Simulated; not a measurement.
## Several settings converged on WSi2 (I4mm, 3 atoms in the cell)

```
CELL_PARAMETERS angstrom
     -1.60018     1.60018     3.90326
      1.60018    -1.60018     3.90326
      1.60018     1.60018    -3.90326
ATOMIC_POSITIONS crystal
  Si 0.67141 0.67141 0.00000
  Si 0.33500 0.33500 0.00000
  W  0.00000 0.00000 0.00000
```

Base method: PBE (plane waves, PAW).

Base settings: basis.ecutwfc = 30.9 Ry; kpoints.mp_grid.grid = 14 14 14; hamiltonian.xc = pbe; hamiltonian.pseudopotentials = {kind: paw} (the program's default PAW files); scf.occupations.method = gaussian; scf.occupations.width = 0.0073 Ry.

The count of work is k-points × plane waves × bands × iterations; it is no time. Core times come from one kind of shared machine, to one figure; runs under 30 s give none.

**The k-point mesh at a smearing width of 0.05 eV**

In this ladder: scf.occupations.width = 0.0037 Ry.

The second cell is the first with its lattice scaled by 0.98.

Only quantities that move along the ladder and can be compared are tabulated.

| kpoints.mp_grid.grid | free energy less the last step's (meV/atom) | energy of the compressed cell less the first (meV/atom) | pressure (GPa) | largest difference of a force vector from the last step's (eV/Å) | count of work / last |
|---|---|---|---|---|---|
| 5 5 5 | 5.88 | 67.07 | 5.65 | 0.040 | 0.011 |
| 6 6 6 | -1.92 | 66.53 | 5.55 | 0.005 | 0.018 |
| 7 7 7 | 0.29 | 67.06 | 5.65 | 0.035 | 0.024 |
| 9 9 9 | 1.01 | 67.27 | 5.69 | 0.020 | 0.046 |
| 11 11 11 | 0.08 | 67.02 | 5.64 | 0.038 | 0.077 |
| 13 13 13 | -0.12 | 67.11 | 5.66 | 0.003 | 0.12 |
| 16 16 16 | -0.15 | 67.07 | 5.66 | 0.014 | 0.21 |
| 23 23 23 | 0.08 | 67.08 | 5.66 | 0.007 | 0.57 |
| 28 28 28 | 0.00 | 67.08 | 5.66 | 0.000 | 1.0 |

Coarsest kpoints.mp_grid.grid that holds the energy of the compressed cell less the first within 0.5 meV/atom of the last step, with all finer ones: 7 7 7, at 0.024 of the last step's count of work; the step before is off by 0.55 meV/atom.

Coarsest kpoints.mp_grid.grid that holds the forces within 0.01 eV/Å: not settled: the last two steps still differ by 0.007 eV/Å, over half the tolerance, so the ladder does not show it.

Coarsest kpoints.mp_grid.grid that holds the free energy within 0.5 meV/atom of the last step, with all finer ones: 11 11 11, at 0.077 of the last step's count of work; the step before is off by 1.0 meV/atom.

The energy difference between the two cells stays within 1 meV/atom of the last step's from 5 5 5 on, the total only from 11 11 11 on: much of the error is common to both cells and cancels.

**The width of Gaussian smearing**

In this ladder: kpoints.mp_grid.grid = 23 23 23.

Narrow widths need finer meshes than wide ones, so the last steps can hold mesh noise.

Only quantities that move along the ladder and can be compared are tabulated; pressure and forces are left out, as mesh noise rules them at narrow widths.

```csv
scf.occupations.width,free energy less the last step's (meV/atom),energy extrapolated to zero width less the last step's (meV/atom),core time / last (rough)
0.0735 Ry,-42.04,9.95,1
0.0367 Ry,-7.36,1.87,1
0.022 Ry,-1.95,0.35,1.0
0.0147 Ry,-0.68,0.00,1
0.0073 Ry,0.00,0.00,1
```

Widest scf.occupations.width that holds the energy extrapolated to zero width within 1 meV/atom of the last step, with all finer ones: 0.022 Ry; the step before is off by 1.9 meV/atom.

Widest scf.occupations.width that holds the free energy within 5 meV/atom of the last step, with all finer ones: 0.022 Ry; the step before is off by 7.4 meV/atom.

The extrapolation to zero width removes most of the smearing's effect on the energy.

**The mesh under tetrahedron occupations**

In this ladder: scf.occupations.method = tetrahedron; scf.occupations.width = default.

Only quantities that move along the ladder and can be compared are tabulated.

| kpoints.mp_grid.grid | free energy less the last step's (meV/atom) | largest difference of a force vector from the last step's (eV/Å) | count of work / last | core time / last (rough) |
|---|---|---|---|---|
| 6 6 6 | 1.08 | 0.045 | 0.0088 | – |
| 7 7 7 | -0.14 | 0.037 | 0.012 | – |
| 9 9 9 | 0.02 | 0.038 | 0.026 | – |
| 11 11 11 | 0.22 | 0.022 | 0.044 | – |
| 14 14 14 | 0.07 | 0.012 | 0.086 | – |
| 17 17 17 | -0.02 | 0.007 | 0.14 | 0.1 |
| 22 22 22 | 0.01 | 0.003 | 0.29 | 0.3 |
| 27 27 27 | 0.00 | 0.001 | 0.52 | 0.6 |
| 34 34 34 | 0.00 | 0.000 | 1.0 | 1 |

Coarsest kpoints.mp_grid.grid that holds the free energy within 0.5 meV/atom of the last step, with all finer ones: 7 7 7, at 0.012 of the last step's count of work; the step before is off by 1.1 meV/atom.

Coarsest kpoints.mp_grid.grid that holds the forces within 0.02 eV/Å of the last step, with all finer ones: 14 14 14, at 0.086 of the last step's count of work; the step before is off by 0.022 eV/Å.

On the base run: the starting cell has typed, rounded lattice constants, without a prior relaxation at this level. Its lattice was rescaled by up to half a per cent. One atom was moved a little off its site on purpose. Spin polarisation is off. In the base run, with a pressure of about 6 GPa the cell is away from its equilibrium volume at this level. The program's pressure includes its estimate of the finite-basis (Pulay) stress.

Left out of this page: 2 runs of the series outside the window shown, repeating another row's setting, or not comparable.

Keys are those of the program.
